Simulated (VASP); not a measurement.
**CsPbCl3: stress against strain**

CsPbCl3 (cubic perovskite, Pm-3m, 37.642 Å³/atom and stress up to 0.01 GPa in the relaxed cell, cube axes along x, y and z) under an equal strain ε along x and y, with z held. PBE in VASP (plane waves, PAW), 480 eV, 6×6×6 Γ-centred mesh, Gaussian smearing 0.05 eV; ions are relaxed, or left where forces stay under 0.02 eV/Å, within the symmetry of each cell. Against the start cell, which lies near the measured one, the relaxed cell differs by 6.6 % in volume; the values below rest on it. Stress is positive for a compressed cell.

Here s stands for strain and y for stress xx.

| strain (%) | stress xx (GPa) |
|---|---|
| -3.00 | ? |
| -1.50 | 0.96 |
| -1.00 | 0.62 |
| -0.50 | 0.30 |
| 0.00 | 0.00 |
| 0.50 | -0.28 |
| 1.00 | -0.54 |
| 1.50 | -0.79 |

The 7 complete rows are fitted with a straight line, y against s. Means: s 0, y 0.039. About the means, the sum of products is -4.0750 and the sum of squares of s is 7.0000; the slope is their ratio. Least squares gives y = 0.039 - 0.5821·s. Residuals (row less fit): 0.048, -0.001, -0.030, -0.039, -0.028, 0.003, 0.044; standard error 0.039 (degrees of freedom: 5). The slope gives the elastic constants C11 + C12 = 58 ± 1 GPa (± standard error of the fit, which holds the terms cut off).

What does the fit predict for y at s = -3.00, and how far is the calculated value from it?

y = 0.039 - 0.5821 × (-3.0) = 1.785 GPa. The calculation gives 2.13 GPa, 0.345 GPa above the prediction (11.8 % of the range of y in the table). The row lies outside the fitted rows, so this is an extrapolation. From the scatter of the fitted rows alone, a prediction at this place has a standard error of 0.060 GPa, so the miss is 5.8 times that.

A polynomial of degree 2 through the 12 other runs of the series gives 2.10 there, so most of the miss is curvature that the fit leaves out. The primitive cell can neither tilt nor turn polar against its symmetry, as such crystals can under strain. Spin-orbit coupling is left out, which can shift these values for the heavy elements here. CsPbCl3 is here the ideal cubic form; the compound distorts at low or room temperature. Rows are the converged runs of the series near zero and its far end, less any whose ions stayed unrelaxed beside relaxed ones; series whose fitted rows scatter by over a few per cent of the range, as at a crossing or softening among them, aren't shown in this form. Most that stay on the fit to the last digits aren't either.
